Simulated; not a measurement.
## Effect of biaxial strain −3.00 %, plane normal [001], relaxed out of plane on KCl

The reference is KCl in the rock salt structure (space group Fm-3m, No. 225; a = 6.381 Å). Axes: x, y, z lie along the cube axes.

Perturbation: biaxial strain −3.00 %, plane normal [001], relaxed out of plane (Cartesian); in-plane vectors clamped, the third vector and the atoms free.

Calculations: PBE, no SOC. Settings: 9×9×9 k-points, 0.05 eV Fermi–Dirac smearing.

| quantity | base | changed | shift |
|---|---|---|---|
| volume per atom | 32.48 Å³ | 30.90 Å³ | -1.58 Å³ |
| space group | Fm-3m (No. 225) | I4/mmm (No. 139) | – |
| shortest interatomic distance | 319.1 pm | 309.5 pm | -9.6 pm |
| energy relative to the base (free energy F) | 0 meV/atom | +8.4 meV/atom | +8.4 meV/atom |
| band gap | 5.05 eV | 5.20 eV | +0.15 eV |
| gap character | direct at Γ | direct at Γ | – |
| electron mass | 0.45 mₑ (at Γ) | 0.42 mₑ out of plane, 0.46 mₑ in plane (at Γ) | – |
| valence-band top at Γ (three highest levels, from the VBM) | 0.00, 0.00, 0.00 eV | 0.00, 0.00, -0.03 eV | – |
| valley order (the lowest conduction-band minima on the path, energy above the VBM, named in the base's zone) | Γ 5.05 eV | Γ 5.20 eV; X along [100] 6.49 eV; X along [001] 6.55 eV | – |
| out-of-plane strain | – | +1.11 % | – |
| ratio −ε⊥/ε∥ | – | 0.37 | – |

Final structure (turned so that z lies along the plane normal):

```
KCl
1.0
    4.37699     0.00000     0.00000
    0.00000     4.37699     0.00000
    2.18849    -2.18849     3.22603
K Cl
1 1
Cartesian
  0.00000   0.00000   0.00000
  4.37699   0.00000   3.22603
```

Masses are band curvatures over ±0.01 Å⁻¹ around the edge. No phonon test of stability was made. k-point labels follow each cell's own Brillouin zone.
